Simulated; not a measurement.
The reference is a hypothetical metallic crystal of B, not boron's stable form of linked B12 icosahedra (space group Cmce, No. 64; a = 2.938 Å, b = 5.324 Å, c = 3.264 Å). Axes: x, y, z lie along a, b, c of the conventional cell.

All numbers come from PBE (PAW; 420 eV plane waves; no spin-orbit coupling).

Base values:

```
Item                                   Value
-----------------------------  -------------
Pressure                             0.0 GPa
Shortest interatomic distance        1.762 Å
Space group                    Cmce (No. 64)
```

Perturbation: the cell is stretched by 1.34 % along x with no lateral relaxation; the atoms relax in the strained cell.

Question: What happens to the largest internal atomic displacement?

Answer: The largest internal atomic displacement comes out as 0.001 Å.

Question: What does the calculation give for the energy relative to the base after the change?

Answer: The energy goes up by 2.0 meV/atom.

Question: How does this affect the pressure?

Answer: The pressure goes from zero to -3.4 GPa.

Question: Estimate the effect on the shortest interatomic distance.

Answer: The shortest interatomic distance is nearly the same (1.762 Å against 1.764 Å).

For a metal this mesh is rough: anisotropic stresses are uncertain by several tenths of a GPa, and small strain energies follow. Each relaxation kept the symmetry of its starting cell; stability was not tested.
